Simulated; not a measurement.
# CdSiP2, response to strain

Take CdSiP2 in the chalcopyrite structure (space group I-42d, No. 122; a = 5.7239 Å, c = 10.5825 Å) as the base. Axes: x, y, z lie along a, b, c of the conventional cell.

Strains are applied to the cell and any free atomic positions relax; under biaxial strain the out-of-plane vector relaxes too.

Method: Kohn–Sham DFT with the PBE functional, run with PAW and 420 eV plane waves, no spin-orbit coupling.

Notes on the quantities. energy relative to the base: free energy F; pressure: mean of the normal stresses, compression positive.

```tsv
change	electron mass	energy relative to the base	pressure	band gap	hole mass
base	0.70 mₑ along c, 0.28 mₑ across (at Γ)	0 meV/atom	-0.01 GPa	1.42 eV	0.14 mₑ along c, 0.47 mₑ across (at Γ)
biaxial strain −1.65 %, plane normal [001], relaxed out of plane	0.72 mₑ out of plane, 0.27 mₑ in plane (at Γ)	+3.8 meV/atom	1.15 GPa	1.58 eV	0.14 mₑ out of plane, 0.50 mₑ in plane (at Γ)
biaxial strain −0.99 %, plane normal [001], relaxed out of plane	0.71 mₑ out of plane, 0.28 mₑ in plane (at Γ)	+1.3 meV/atom	0.68 GPa	1.51 eV	0.14 mₑ out of plane, 0.48 mₑ in plane (at Γ)
biaxial strain −0.49 %, plane normal [001], relaxed out of plane	0.70 mₑ out of plane, 0.28 mₑ in plane (at Γ)	+0.3 meV/atom	0.33 GPa	1.47 eV	0.14 mₑ out of plane, 0.47 mₑ in plane (at Γ)
biaxial strain +1.20 %, plane normal [001], relaxed out of plane	0.71 mₑ out of plane, 0.30 mₑ in plane (at Γ)	+1.9 meV/atom	-0.75 GPa	1.32 eV	0.13 mₑ out of plane, 0.46 mₑ in plane (at Γ)
isotropic strain −4.05 %	0.70 mₑ along c, 0.26 mₑ across (at Γ)	+86 meV/atom	12.27 GPa	1.14 eV	0.19 mₑ along c, 0.39 mₑ across (at Γ)
isotropic strain −0.55 %	0.69 mₑ along c, 0.28 mₑ across (at Γ)	+1.4 meV/atom	1.28 GPa	1.39 eV	0.14 mₑ along c, 0.46 mₑ across (at Γ)
uniaxial strain ε_xx = −4.30 %	0.70 mₑ along z, 0.27 mₑ across (at Γ)	+15 meV/atom	3.62 GPa	1.44 eV	0.15 mₑ along z, 0.47 mₑ across (at Γ)
uniaxial strain ε_yy = −3.20 %	0.70 mₑ along z, 0.27 mₑ across (at Γ)	+8.2 meV/atom	2.62 GPa	1.44 eV	0.15 mₑ along z, 0.46 mₑ across (at Γ)
```

Masses are band curvatures over ±0.01 Å⁻¹ around the edge. Whether these cells are dynamically stable was not tested.
